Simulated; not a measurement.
Cost and result by functional for the adsorption energy of CH3 on the 1x1 (100) surface of fcc Cu, one in a 2x2 cell, started at the site 'top Cu', in the program (plane waves, PAW). Single points on the PBE structure, on one kind of machine; costs are rough ratios of the slab run's core time (references not counted) to the cheapest single point. r2SCAN's cost holds its higher cutoff (500 against 420 eV). Differences are taken against r2SCAN for comparison alone: no measured value is at hand, so the table doesn't rank accuracy.

Model: 20-atom slab, 5.3 Å thick at the start under the adsorbate (thin: gaps and levels are the slab's own), 6x6x1 mesh, Fermi-Dirac 0.1 eV, dipole correction, 8 atoms held, the rest relaxed; held to the start's symmetry, so lower structures may exist; spin-polarised, no spin-orbit, no U, no dispersion correction. The starting moment vanished. At the end it is bonded to 2 Cu. In PBE it is, or lies within 0.03 eV of, the lowest of the starts that converged. These notes are the PBE run's. r2SCAN: The program's check for a lower electronic state was not made. Adsorption energies are against CH4(g) − ½ H2(g). A negative adsorption energy means that the adsorbate is more stable on the surface than in its reference.

```json
[
 {"functional": "RPBE", "relative cost": "1", "adsorption energy (eV)": "1.22", "less r2SCAN (eV)": "0.40"},
 {"functional": "r2SCAN", "relative cost": "2", "adsorption energy (eV)": "0.82", "less r2SCAN (eV)": "0.00"},
 {"functional": "PBE (the relaxed run's value)", "relative cost": "–", "adsorption energy (eV)": "1.00", "less r2SCAN (eV)": "0.18"}
]
```

The values span 0.40 eV, while the single points' costs differ by a factor of roughly 2. Differences are of unrounded values.

The program is a code for electronic structure.
